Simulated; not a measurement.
We look at the surface energy of the AlIr(110) slab, the mean of its two faces. Reaction: 7 AlIr (CsCl type) → cell A.

Cell A: a slab of AlIr (CsCl type, Pm-3m) cut along (110), 14 atoms, rectangular cell of 4.27 × 3.02 Å (12.9 Å²), symmetry Pmmm, 13.1 Å thick under 16 Å of vacuum, in-plane vectors held at the crystal's; planes from bottom to top: AlIr × 7; all atoms within 0.5 Å of the crystal's sites, so no reconstruction; the host is a cell from a database of computed structures that this text hasn't matched to a measured one; spin state with PBE: run without spin, k-point mesh 11×15×1.
```xyz
14
Lattice="4.2654 0.0000 0.0000 0.0000 3.0161 0.0000 0.0000 0.0000 28.7963" Properties=species:S:1:pos:R:3 pbc="T T T"
Al     0.0000     0.0000     7.8669
Ir     2.1327     1.5081     8.0964
Al     2.1327     0.0000    10.0951
Ir     0.0000     1.5081    10.1958
Al     0.0000     0.0000    12.2562
Ir     2.1327     1.5081    12.2862
Al     2.1327     0.0000    14.3981
Ir     0.0000     1.5081    14.3981
Al     0.0000     0.0000    16.5401
Ir     2.1327     1.5081    16.5100
Al     2.1327     0.0000    18.7012
Ir     0.0000     1.5081    18.6005
Al     0.0000     0.0000    20.9293
Ir     2.1327     1.5081    20.6999
```

Reference: AlIr (CsCl type, Pm-3m), 2 atoms in the cell, a perfect crystal on lattice vectors that match the other cells'; this is a cell from a database of computed structures that this text hasn't matched to a measured one; spin state with PBE: run without spin, k-point mesh 11×15×22 on the run's own vectors.

Computed with an electronic-structure code (plane waves, PAW), the program's default PAW set, cutoff 420 eV. The structures are at rest with PBE, within the held lattices. Neutral cells; Fermi-Dirac smearing of at most 0.10 eV in the solids, energies taken to zero width. A dispersion term (D3(BJ), or D4 for r2SCAN) was computed beside these levels and is taken off wherever the name lacks it. Static lattices, no vibrational contributions. Cells are local rest points, mostly with their start's symmetry. Spin-orbit coupling is left out. Values are for these cell sizes.

Task: What value does PBE give?

Result: 1.75 J/m², for 7 AlIr (CsCl type) → cell A.

The program is a quantum-chemistry and plane-wave code.
